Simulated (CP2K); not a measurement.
A short convergence ladder for InSe (R3m, 4 atoms in the cell)

```yaml
crystal:
  lattice:
    - [8.87533, 0.00000, 0.00000]
    - [7.96200, 3.92150, 0.00000]
    - [7.96200, 1.85439, 3.45534]
  atoms:
    - { symbol: In, position: [0.11230, 0.11230, 0.11230] }
    - { symbol: In, position: [0.00183, 0.00183, 0.00183] }
    - { symbol: Se, position: [0.61971, 0.61971, 0.61971] }
    - { symbol: Se, position: [0.82581, 0.82581, 0.82581] }
```

Base method: PBEsol, GPW, DZVP-MOLOPT-SR-GTH basis, GTH-PBE potentials (GTH_POTENTIALS) run with CP2K 2026.2.

Base settings: CUTOFF = 500 Ry; REL_CUTOFF = 60 Ry; KPOINTS/SCHEME = MONKHORST-PACK 3 3 3; XC_FUNCTIONAL = PBE:PBESOL; In/BASIS_SET = DZVP-MOLOPT-SR-GTH-q13; In/POTENTIAL = GTH-PBE-q13; Se/BASIS_SET = DZVP-MOLOPT-SR-GTH-q6; Se/POTENTIAL = GTH-PBE-q6; METHOD = GPW; EPS_DEFAULT = 1e-10.

Core times come from one kind of shared machine, to one figure; runs under 30 s give none.

**The setting basis**

Level: DFT PBEsol, GPW, TZV2P-MOLOPT-SR-GTH basis, GTH-PBE potentials (GTH_POTENTIALS).

Moved along: In/BASIS_SET, Se/BASIS_SET. The DZVP-MOLOPT-PBE-GTH step also takes its GTH-PBE potentials from another file, POTENTIAL_UZH.

The second cell is the first with its lattice scaled by 0.98.

The mesh stays at the base's, so the ladder's end is converged at best in this setting alone.

The sets are ordered by size and need not be nested.

Only quantities that move along the ladder and can be compared are tabulated; the gap is left out on so coarse a mesh.

```tsv
basis (functions)	energy of the compressed cell less the first (meV/atom)	pressure (GPa)	largest difference of a force vector from the last step's (eV/Å)	core time / last (rough)
SZV-MOLOPT-SR-GTH-q13; SZV-MOLOPT-SR-GTH-q6 (26)	88.55	5.85	0.559	0.6
DZVP-MOLOPT-PBE-GTH-q13; DZVP-MOLOPT-PBE-GTH-q6 (76)	41.91	1.99	0.012	2
DZVP-MOLOPT-SR-GTH-q13; DZVP-MOLOPT-SR-GTH-q6 (76)	41.72	1.98	0.013	0.7
TZV2P-MOLOPT-SR-GTH-q13; TZV2P-MOLOPT-SR-GTH-q6 (126)	41.32	1.96	0.000	1
```

Coarsest basis (functions) that holds the forces within 0.02 eV/Å: not settled: the last two steps still differ by 0.013 eV/Å, over half the tolerance, so the ladder does not show it.

Coarsest basis (functions) that holds the energy of the compressed cell less the first within 2 meV/atom of the last step, with all finer ones: DZVP-MOLOPT-PBE-GTH-q13; DZVP-MOLOPT-PBE-GTH-q6 (76); the step before is off by 47 meV/atom.

Coarsest basis (functions) that holds the pressure within 1 GPa of the last step, with all finer ones: DZVP-MOLOPT-PBE-GTH-q13; DZVP-MOLOPT-PBE-GTH-q6 (76); the step before is off by 3.9 GPa.

On the base run: the starting cell comes from a database of computed structures (which also holds hypothetical and non-ambient phases and stackings), without a prior relaxation at this level. Its lattice was rescaled by up to half a per cent. One atom was moved a little off its site on purpose. Values carry the incompleteness of an atom-centred basis. The potentials were made for another functional than the one used.
